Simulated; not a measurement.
The starting structures come from a database of crystals and need not be the phases stable at ambient conditions.

 Where the default PAW files enter, the runs use the earlier of the program's two default sets.

Crystal: Cd(HO)2 (P-3m1, not sure to be the ambient phase, 5 atoms a cell, 10.0 Å³ an atom, -2 GPa at this level); both levels run on this one cell.

Complex bands along the normal of (001) by the program (plane waves, PAW, no spin-orbit coupling). r2SCAN gives a gap of 2.21 eV and a slowest mid-gap decay of 0.339 1/Å.

Task: What does PBE give on the same cell, and what does that do to the current through 2 nm?

Result: Gap 1.69 eV, κ = 0.303 1/Å. The mid-gap transmission through 2 nm changes by exp(2 × 20 × (0.339 − 0.303)) = a factor of 4.2 against r2SCAN.

The program is a first-principles code.
